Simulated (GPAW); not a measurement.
Worked example: self-consistent single point of LaCu2 (P6/mmm, 3 atoms in the cell) in GPAW.

Method: LDA (Perdew-Wang 92), GPAW PAW datasets LDA (gpaw-data 1.0.1) (plane waves; GPAW).

```
CELL_PARAMETERS angstrom
      4.30029     0.00000     0.00000
     -2.15015     3.72416     0.00000
      0.00000     0.00000     3.85096
ATOMIC_POSITIONS crystal
  La 0.00000 0.00000 0.00000
  Cu 0.33333 0.66667 0.50000
  Cu 0.66667 0.33333 0.50000
```

Reference input (self-consistent single point, DFT LDA (Perdew-Wang 92), plane waves, GPAW PAW datasets LDA (gpaw-data 1.0.1)): mode = pw; ecut = 850 eV; xc = LDA; kpts = 9 9 9; mesh shift (steps) = 0 0 0; occupations.name = fermi-dirac; occupations.width = 0.05 eV; nbands = -7; convergence.forces = 0.001 eV/Å; symmetry.symmorphic = false; symmetry.tolerance = 0.0005; maxiter = 150. This run's input differs from it in these lines:

```diff
@@ -15,3 +15,3 @@
             xc='LDA',
-            kpts=(9, 9, 9),
+            kpts=(5, 5, 5),
             occupations=FermiDirac(0.05),
```

The program printed (abridged):

```
     iter     time        total  log10-change:
                         energy   eigst   dens  force
iter:   1 --:--:--   -18.781010
iter:   2 --:--:--   -16.419642   -0.46  -1.10
iter:   3 --:--:--   -15.433523   -0.25  -1.27
iter:   4 --:--:--   -15.528788   -0.17  -1.45
iter:   5 --:--:--   -15.545838   -0.75  -1.67
   [... 4 lines left out ...]
iter:  10 --:--:--   -15.293533   -0.81  -1.94
iter:  11 --:--:--   -15.306890   -1.67  -2.47
iter:  12 --:--:--   -15.274838   -1.95  -2.30
iter:  13 --:--:--   -15.275261   -3.03  -3.01
iter:  14 --:--:--   -15.277216c  -3.01  -2.99
iter:  15 --:--:--   -15.275382c  -3.47  -2.81
   [... lines left out ...]
iter:  24 --:--:--   -15.275155c  -6.08  -4.02c
iter:  25 --:--:--   -15.275161c  -5.28  -3.97
iter:  26 --:--:--   -15.275156c  -6.24  -4.24c
iter:  27 --:--:--   -15.275154c  -5.77  -4.33c
iter:  28 --:--:--   -15.275153c  -6.49  -4.29c
iter:  29 --:--:--   -15.275153c  -6.90  -4.54c
iter:  30 --:--:--   -15.275158c  -5.78  -4.58c
iter:  31 --:--:--   -15.275153c  -6.22  -4.35c
iter:  32 --:--:--   -15.275153c  -7.23  -5.30c
iter:  33 --:--:--   -15.275153c  -7.99c -5.26c
iter:  34 --:--:--   -15.275154c  -7.37  -5.34c
iter:  35 --:--:--   -15.275153c  -7.31  -5.09c
iter:  36 --:--:--   -15.275153c  -8.34c -5.29c -17.47c
Converged after 36 iterations.

Dipole moment: (0.000000, -0.000000, -0.000000) |e|*Ang

Energy contributions relative to reference atoms: (reference = -320840.817006)

Kinetic:        -21.853513
Potential:      +17.554655
External:        +0.000000
XC:             -10.677586
Entropy (-ST):   -0.009936
Local:           -0.293742
SIC:             +0.000000
--------------------------
Free energy:    -15.280122
Extrapolated:   -15.275153

Showing only first 2 kpts
 Kpt  Band  Eigenvalues  Occupancy
  0    14      5.83858    2.00000
  0    15      8.83440    0.00571
  0    16      8.83441    0.00570
  0    17      9.10645    0.00002

  1    14      5.91640    2.00000
  1    15      8.81653    0.00815
  1    16      9.23894    0.00000
  1    17      9.23895    0.00000

Fermi level: 8.54157

No gap
No difference between direct/indirect transitions
Energy (eV): -15.275153

Forces in eV/Ang:
  0 La    0.00000    0.00000    0.00000
  1 Cu    0.00000    0.00000    0.00000
  2 Cu   -0.00000   -0.00000    0.00000

Stress tensor:
     0.033393     0.000000     0.000000
     0.000000     0.033393     0.000000
     0.000000     0.000000     0.034543
Stress (GPa, Voigt): [5.3502 5.3502 5.5344 0.     0.     0.    ]
```

The run converged in 36 iterations. GPAW prints stress with tension positive. Against the reference run the free energy goes down by 7.6 meV/atom and the pressure goes from -5.21 to -5.41 GPa.

The starting cell comes from a database of computed structures (which also holds hypothetical and non-ambient phases and stackings), without a prior relaxation at this level. Spin polarisation is off. With a pressure of about -5 GPa the cell is away from its equilibrium volume at this level.

Cost on one core of a shared machine: roughly 30 s.
